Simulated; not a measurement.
Starting geometry of a relaxation of a model of amorphous Si24O50Ti, as a machine-learned potential (CHGNet) left it. It is a model cell: composition and starting density were chosen by hand, and all elements were melted together.

```
CELL_PARAMETERS angstrom
     10.40554     0.00000     0.00000
      0.00000    10.40554     0.00000
      0.00000     0.00000    10.40554
ATOMIC_POSITIONS crystal
  Si 0.62603 0.44179 0.41151
  Si 0.36645 0.32938 0.43856
  Si 0.74616 0.19391 0.27862
  Si 0.87714 0.08127 0.52972
  Si 0.48385 0.09212 0.29760
  Si 0.14813 0.96842 0.43155
  Si 0.82375 0.35754 0.06354
  Si 0.77195 0.34269 0.65349
  Si 0.99209 0.55850 0.15732
  Si 0.61730 0.52479 0.00220
  Si 0.22632 0.04588 0.15588
  Si 0.62422 0.27030 0.87928
  Si 0.43995 0.95271 0.54427
  Si 0.26990 0.84091 0.94733
  Si 0.18488 0.71501 0.29103
  Si 0.80610 0.61234 0.77947
  Si 0.80463 0.65606 0.35914
  Si 0.19901 0.23556 0.94597
  Si 0.71098 0.83022 0.56981
  Si 0.22358 0.40525 0.19130
  Si 0.09128 0.68084 0.77508
  Si 0.06023 0.58971 0.51029
  Si 0.38510 0.65115 0.12680
  Si 0.42669 0.06878 0.82506
  O  0.07887 0.70236 0.61895
  O  0.38367 0.92933 0.88367
  O  0.91694 0.59698 0.45092
  O  0.02795 0.02927 0.51569
  O  0.76107 0.79348 0.42269
  O  0.17577 0.60321 0.40306
  O  0.21724 0.90884 0.07943
  O  0.10405 0.67254 0.15904
  O  0.78743 0.96820 0.59684
  O  0.31515 0.17204 0.86188
  O  0.55380 0.13029 0.89740
  O  0.06758 0.44617 0.57538
  O  0.32856 0.70348 0.99117
  O  0.18021 0.54971 0.78779
  O  0.69827 0.60669 0.89449
  O  0.44646 0.05172 0.66914
  O  0.44886 0.19946 0.40767
  O  0.85030 0.24652 0.17223
  O  0.86404 0.21935 0.61007
  O  0.64767 0.28059 0.72582
  O  0.93787 0.46664 0.03752
  O  0.75342 0.71415 0.66957
  O  0.32912 0.51756 0.18011
  O  0.87053 0.64106 0.21631
  O  0.26426 0.32587 0.31921
  O  0.62435 0.10717 0.22689
  O  0.54541 0.40018 0.92993
  O  0.53463 0.62542 0.08894
  O  0.16689 0.05676 0.30115
  O  0.94449 0.66714 0.83185
  O  0.55217 0.84346 0.58574
  O  0.70685 0.45192 0.10737
  O  0.67335 0.32027 0.32971
  O  0.77032 0.27399 0.94109
  O  0.33554 0.74487 0.24765
  O  0.37937 0.08252 0.17901
  O  0.83685 0.46134 0.73705
  O  0.15748 0.80652 0.84269
  O  0.10993 0.83188 0.36379
  O  0.27933 0.94351 0.51957
  O  0.23983 0.35021 0.04454
  O  0.47109 0.44688 0.43013
  O  0.67054 0.57728 0.35175
  O  0.14413 0.13378 0.05345
  O  0.49132 0.96964 0.39496
  O  0.07418 0.44202 0.22740
  O  0.30159 0.33540 0.58211
  O  0.70673 0.42590 0.54158
  O  0.11042 0.29124 0.82780
  O  0.82519 0.11182 0.38481
  Ti 0.17785 0.39551 0.69922
```

The numbers are results of PBE, scalar-relativistic without spin-orbit coupling (plane waves to 420 eV, PAW), not measurements. Sampling: the zone centre alone; Fermi-Dirac width 0.02 eV; no spin polarisation. The cell may change its shape at fixed volume.

Cut-offs for bonds: Si-Si 2.60 Å, Si-O 1.90 Å, Si-Ti 2.78 Å, O-O 1.58 Å, O-Ti 2.49 Å, Ti-Ti 3.12 Å. Two cations that share two anions don't count as bonded, nor two that share one unless they lie closer than Si-Si 2.38 Å, Si-Ti 2.71 Å, Ti-Ti 3.04 Å.

Q: What does the relaxation do?

A: The energy falls by 9 meV/atom in 13 steps, and the largest force component goes from 0.34 to 0.027 eV/Å. The run converged. Stress components of up to 0.9 GPa stay. Mean coordination at one set of cut-offs (metal atoms count anions alone where O, N, F or Cl are present): Si 4.00 to 4.00, O 2.00 to 2.00, Ti 4.00 to 4.00.

Q: Which 6 atoms move most, and how (Å, apart from the cell's own change and a common shift)?

A: 
| atom | dx | dy | dz |
|---|---|---|---|
| O72 | 0.38 | -0.35 | -0.33 |
| O57 | -0.28 | 0.01 | -0.31 |
| O66 | 0.12 | -0.10 | 0.36 |
| O65 | 0.23 | -0.18 | 0.12 |
| O35 | -0.09 | 0.18 | -0.17 |
| O44 | -0.06 | 0.21 | -0.14 |
